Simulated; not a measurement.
# A computed series for Si: response to strain

Consider Si in the diamond structure (space group Fd-3m, No. 227; a = 5.444 Å). Axes: x, y, z lie along the cube axes.

Strains are applied to the cell and any free atomic positions relax; under biaxial strain the out-of-plane vector relaxes too.

All numbers come from r2SCAN/PAW, without spin-orbit coupling.

Candidates:
(a) biaxial strain +2.08 %, plane normal [111], relaxed out of plane
(b) biaxial strain +0.83 %, plane normal [111], relaxed out of plane
(c) biaxial strain +1.67 %, plane normal [111], relaxed out of plane
(d) biaxial strain +0.42 %, plane normal [111], relaxed out of plane
(e) biaxial strain +1.25 %, plane normal [111], relaxed out of plane

Question: Order them by out-of-plane strain, lowest first.

Answer: (a) biaxial strain +2.08 %, plane normal [111], relaxed out of plane (-0.82 %), (c) biaxial strain +1.67 %, plane normal [111], relaxed out of plane (-0.66 %), (e) biaxial strain +1.25 %, plane normal [111], relaxed out of plane (-0.50 %), (b) biaxial strain +0.83 %, plane normal [111], relaxed out of plane (-0.34 %), (d) biaxial strain +0.42 %, plane normal [111], relaxed out of plane (-0.17 %)

Stability against distortions was not tested.
